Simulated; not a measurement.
**A computed series for Hf: response to strain**

Consider Hf in the hcp (Mg type) structure (space group P6_3/mmc, No. 194; a = 3.2040 Å, c = 5.0726 Å; relaxed with 0.1 eV smearing). Axes: x lies along a and z along c of the hexagonal cell.

Strains are applied to the cell and any free atomic positions relax.

Calculations: PBE (PAW, no SOC).

Notes on the quantities. energy relative to the base: free energy F.

| uniaxial strain ε_xx (%) | energy relative to the base (meV/atom) |
|---|---|
| -3 | 11.8 |
| -2.5 | 8.1 |
| -2 | 5.1 |
| -1.5 | 2.9 |
| -1 | ? |
| -0.5 | 0.3 |
| 0 | 0.0 |

Task: Fit ΔE = Aε² + Bε³ (ε in %) to the rows shown and predict the withheld row.

Result: Least squares on the printed values gives A = 1.23 and B = -0.027 meV/atom (largest residual 0.0 meV/atom); this predicts 1.3 meV/atom, and the run gives 1.3 meV/atom, in agreement.

Stability against distortions was not tested. The final runs are not spin-polarised.
